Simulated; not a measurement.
Short convergence ladders for a (110) slab of FePt (cut from a parent of space group no. 123; 10 atoms in the cell)

```xyz
10
Lattice="3.7285 0.0000 0.0000 0.0000 3.8659 0.0000 0.0000 0.0000 21.7318" Properties=species:S:1:pos:R:3 pbc="T T T"
Fe     0.0000     2.8994     7.0000
Pt     1.8643     0.9665     7.0000
Fe     0.0000     0.9665     8.9329
Pt     1.8643     2.8994     8.9329
Fe     0.0000     2.8994    10.8659
Pt     1.8643     0.9665    10.8659
Fe     0.0000     0.9665    12.7988
Pt     1.8643     2.8994    12.7988
Fe     0.0000     2.8994    14.7318
Pt     1.8643     0.9665    14.7318
```
Moments meant for the start (each program seeds them in its own way; μB, in the order of the atoms Fe Pt Fe Pt Fe Pt Fe Pt Fe Pt): 4.0 0.0 4.0 0.0 4.0 0.0 4.0 0.0 4.0 0.0.

Base method: PBE (plane waves, PAW).

Base settings: basis.ecutwfc = 30.9 Ry; kpoints.mp_grid.grid = 4 4 1; hamiltonian.xc = pbe; hamiltonian.pseudopotentials = {kind: paw} (the program's default PAW files); magnetization.spin_polarized = true; scf.occupations.method = gaussian; scf.occupations.width = 0.0073 Ry.

The count of work is k-points × plane waves × bands × iterations; it is no time. Core times come from one kind of shared machine, to one figure; runs under 30 s give none.

**The vacuum**

The mesh stays at the base's, so the ladder's end is converged at best in this setting alone.

Only quantities that move along the ladder and can be compared are tabulated.

These are the values that this program gave, and no reference: magnetic slabs can end in a higher state.

| vacuum between outermost atoms (Å) | free energy less the last step's (meV/atom) | largest difference of a force vector from the last step's (eV/Å) | net moment (μB/atom) | count of work / last | core time / last (rough) |
|---|---|---|---|---|---|
| 3.0 | -145.07 | 1.183 | 1.731 | 0.32 | 0.2 |
| 4.0 | -37.08 | 0.473 | 1.751 | 0.33 | 0.2 |
| 5.0 | -5.31 | 0.116 | 1.738 | 0.45 | 0.3 |
| 6.0 | -0.43 | 0.022 | 1.753 | 0.28 | 0.2 |
| 7.0 | 0.05 | 0.008 | 1.750 | 0.30 | 0.2 |
| 8.0 | 0.05 | 0.002 | 1.747 | 0.32 | 0.2 |
| 10.0 | 0.00 | 0.000 | 1.746 | 0.36 | 0.3 |
| 12.0 | 0.00 | 0.000 | 1.746 | 0.40 | 0.3 |
| 14.0 | 0.00 | 0.000 | 1.746 | 0.44 | 0.3 |
| 17.0 | 0.00 | 0.000 | 1.746 | 0.50 | 0.3 |
| 20.0 | 0.00 | 0.000 | 1.746 | 0.56 | 0.4 |
| 25.0 | 0.00 | 0.000 | 1.746 | 0.87 | 0.7 |
| 30.0 | 0.00 | 0.000 | 1.746 | 1.0 | 1 |

Smallest vacuum between outermost atoms (Å) that holds the free energy within 1 meV/atom of the last step, with all finer ones: 6.0, at 0.28 of the last step's count of work and about 0.2 of the last step's time; the step before is off by 5.3 meV/atom.

Smallest vacuum between outermost atoms (Å) that holds the forces within 0.01 eV/Å of the last step, with all finer ones: 7.0, at 0.30 of the last step's count of work and about 0.2 of the last step's time; the step before is off by 0.022 eV/Å.

Smallest vacuum between outermost atoms (Å) that holds the net moment within 0.01 μB/atom of the last step, with all finer ones: 4.0, at 0.33 of the last step's count of work and about 0.2 of the last step's time; the step before is off by 0.015 μB/atom.

**The k-point mesh**

Only quantities that move along the ladder and can be compared are tabulated.

These are the values that this program gave, and no reference: magnetic slabs can end in a higher state.

```csv
kpoints.mp_grid.grid,free energy less the last step's (meV/atom),largest difference of a force vector from the last step's (eV/Å),net moment (μB/atom),count of work / last,core time / last (rough)
2 2 1,74.53,0.427,1.734,0.057,–
3 3 1,-14.81,0.153,1.684,0.053,–
4 4 1,5.13,0.022,1.746,0.11,0.08
5 5 1,-3.43,0.058,1.737,0.11,0.09
6 5 1,-0.66,0.084,1.720,0.15,0.1
7 6 1,-1.34,0.032,1.738,0.20,0.2
8 7 1,-0.92,0.022,1.716,0.25,0.2
9 9 1,-1.06,0.029,1.750,0.31,0.2
10 10 1,-0.31,0.008,1.729,0.44,0.3
12 12 1,-0.11,0.002,1.732,0.60,0.4
14 14 1,-0.19,0.003,1.732,0.79,0.6
17 16 1,0.00,0.000,1.734,1.0,1
```

Coarsest kpoints.mp_grid.grid that holds the forces within 0.02 eV/Å of the last step, with all finer ones: 10 10 1, at 0.44 of the last step's count of work and about 0.3 of the last step's time; the step before is off by 0.029 eV/Å.

Coarsest kpoints.mp_grid.grid that holds the net moment within 0.01 μB/atom of the last step, with all finer ones: 10 10 1, at 0.44 of the last step's count of work and about 0.3 of the last step's time; the step before is off by 0.016 μB/atom.

Coarsest kpoints.mp_grid.grid that holds the free energy within 0.5 meV/atom of the last step, with all finer ones: 10 10 1, at 0.44 of the last step's count of work and about 0.3 of the last step's time; the step before is off by 1.1 meV/atom.

**The plane-wave cutoff**

The mesh stays at the base's, so the ladder's end is converged at best in this setting alone.

Only quantities that move along the ladder and can be compared are tabulated.

These are the values that this program gave, and no reference: magnetic slabs can end in a higher state.

```csv
basis.ecutwfc,free energy less the last step's (meV/atom),largest difference of a force vector from the last step's (eV/Å),net moment (μB/atom),count of work / last,core time / last (rough)
15.4 Ry,9525.48,1.694,1.787,0.14,–
18.4 Ry,2011.45,0.616,1.728,0.16,–
21.7 Ry,304.21,0.024,1.746,0.21,0.2
26.1 Ry,15.29,0.007,1.746,0.27,0.3
30.9 Ry,3.22,0.002,1.746,0.35,0.3
37.1 Ry,0.94,0.000,1.746,0.47,0.4
46.3 Ry,0.29,0.000,1.746,0.65,0.6
61.7 Ry,0.00,0.000,1.746,1.0,1
```

Coarsest basis.ecutwfc that holds the net moment within 0.01 μB/atom of the last step, with all finer ones: 21.7 Ry, at 0.21 of the last step's count of work and about 0.2 of the last step's time; the step before is off by 0.018 μB/atom.

Coarsest basis.ecutwfc that holds the forces within 0.02 eV/Å of the last step, with all finer ones: 26.1 Ry, at 0.27 of the last step's count of work and about 0.3 of the last step's time; the step before is off by 0.024 eV/Å.

Coarsest basis.ecutwfc that holds the free energy within 2 meV/atom of the last step, with all finer ones: 37.1 Ry, at about 0.4 of the last step's time; the step before is off by 3.2 meV/atom.

On the base run: the starting cell has typed, rounded lattice constants, without a prior relaxation at this level. The slab is cut from that crystal, and its faces are unrelaxed. Its lattice was rescaled by up to half a per cent. The magnetic order is the one reached from the typed start; others were not searched systematically. Without a gap this mesh is coarse (it stands for a supercell whose shortest in-plane vector is 15 Å).

Left out of this page: 1 run of the series with a known weakness of the program; 1 run of the series stopped by limits of time or memory.

Keys are those of the program.
